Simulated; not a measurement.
## Worked sum: energy change on adding Cs to slab B from Cs (bcc)

Consider the energy change on adding Cs to slab B from Cs (bcc). Reaction: cell B + Cs (bcc) → cell A. Negative: the products are lower in energy.

A: a slab of Al (fcc, Fm-3m) cut along (111), 13 atoms, hexagonal cell of 4.95 Å (21.2 Å²), symmetry P31m within 0.02 Å, 10.4 Å thick under 16 Å of vacuum, in-plane vectors held at the crystal's; planes from bottom to top: Al3 × 4 | Cs, its two faces unlike (dipole correction applied); added, foreign or displaced atoms, above the top plane: Cs bound to 3 Al at 3.75 Å; against B it holds Cs more, on a cell with three atoms a plane. Spin state of A with PBE: run without spin.

B: a slab of Al (fcc, Fm-3m) cut along (111), 12 atoms, hexagonal cell of 4.95 Å (21.2 Å²), symmetry P-3m1 within 0.02 Å, 7.0 Å thick under 16 Å of vacuum, in-plane vectors held at the crystal's; planes from bottom to top: Al3 × 4; all atoms within 0.5 Å of the crystal's sites, so no reconstruction; spin state with PBE: run without spin.

Method: PAW, neutral cells at 0 K with nuclei at rest, on structures from PBE. The program runs with its PAW set soft_1. Other levels take these structures. The lattices are those relaxed with PBE, so at other levels the solids can be strained, which adds to the spread. A dispersion term (D3(BJ), or D4 for r2SCAN) was computed beside these levels and is taken off wherever the name lacks it. Space groups of crystals are read within 0.01 Å. The runs are scalar-relativistic, without spin-orbit coupling. Cell A has symmetry P31m within 0.02 Å and got no random move, so less symmetric positions, which may lie lower, weren't tried.

Total energies of the cells in eV, at zero smearing width. They compare only within one column; the weights balance every element.

```json
[
 {"cell": "A: Al(111) slab with Cs", "atoms": "13", "weight": "+1", "PBE": "-12119.15949", "LDA": "-11657.36392"},
 {"cell": "B: Al(111) slab", "atoms": "12", "weight": "−1", "PBE": "-6447.74380", "LDA": "-6151.70559"},
 {"cell": "Cs (bcc)", "atoms": "1", "weight": "−1", "PBE": "-5670.90621", "LDA": "-5504.95064"}
]
```

PBE: (-12119.15949) − (-6447.74380) − (-5670.90621) = -0.509 eV.

LDA: (-11657.36392) − (-6151.70559) − (-5504.95064) = -0.708 eV.

What follows from the PBE value: Per mole of the reaction as written, -0.509 eV × 96.485 = -49.1 kJ.
